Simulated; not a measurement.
# (CdS)11/(HgS)9 zinc blende (110) superlattice on CdS (CdS and HgS held in this type, which need not be the stable form)

A (110) superlattice of 11 layers of CdS and 9 of HgS (both in the zinc blende type), in-plane lattice that of CdS; the cell holds Cd11S20Hg9 (CdS and HgS held in this type, which need not be the stable form).

All values below come from PBE (plane waves to 420 eV, PAW). Spin–orbit coupling is left out; with elements this heavy it can move edges by tenths of an eV. Its k-point mesh 7×5×1, Fermi–Dirac width 0.01 eV.

```
Property                                                                                                                   Value
----------------------------------------------------------------------  --------------------------------------------------------
period                                                                                                                   42.32 Å
in-plane lattice vector                                                                                                  4.190 Å
strain of bulk HgS held on this lattice, in plane and along the normal                                     -1.10 %, then +1.07 %
PBE gap of the superlattice over the mesh and listed points off it      under 0.05 eV, a closing that PBE's small gaps can cause
```

```xyz
40
Lattice="4.1902 0.0000 0.0000 0.0000 5.9253 0.0000 0.0000 0.0000 42.3200" Properties=species:S:1:pos:R:3 pbc="T T T"
Cd     0.0000    -0.0099     0.0023
S      2.0951     1.4660     0.0142
Cd     2.0951     2.9539     2.1055
S      0.0000     4.4335     2.0988
Cd     0.0000    -0.0136     4.1979
S      2.0951     1.4681     4.1980
Cd     2.0951     2.9482     6.2947
S      0.0000     4.4300     6.2930
Cd     0.0000    -0.0148     8.3896
S      2.0951     1.4668     8.3897
Cd     2.0951     2.9479    10.4855
S      0.0000     4.4296    10.4855
Cd     0.0000    -0.0148    12.5814
S      2.0951     1.4668    12.5812
Cd     2.0951     2.9482    14.6762
S      0.0000     4.4300    14.6779
Cd     0.0000    -0.0136    16.7730
S      2.0951     1.4681    16.7730
Cd     2.0951     2.9539    18.8654
S      0.0000     4.4335    18.8722
Cd     0.0000    -0.0099    20.9686
S      2.0951     1.4660    20.9567
Hg     2.0951     2.9529    23.0755
S      0.0000     4.4675    23.0843
Hg     0.0000    -0.0003    25.2201
S      2.0951     1.5110    25.2249
Hg     2.0951     2.9661    27.3603
S      0.0000     4.4781    27.3649
Hg     0.0000     0.0050    29.5032
S      2.0951     1.5178    29.5048
Hg     2.0951     2.9677    31.6455
S      0.0000     4.4811    31.6455
Hg     0.0000     0.0050    33.7877
S      2.0951     1.5178    33.7861
Hg     2.0951     2.9661    35.9306
S      0.0000     4.4781    35.9261
Hg     0.0000    -0.0003    38.0708
S      2.0951     1.5110    38.0661
Hg     2.0951     2.9529    40.2154
S      0.0000     4.4675    40.2067
```
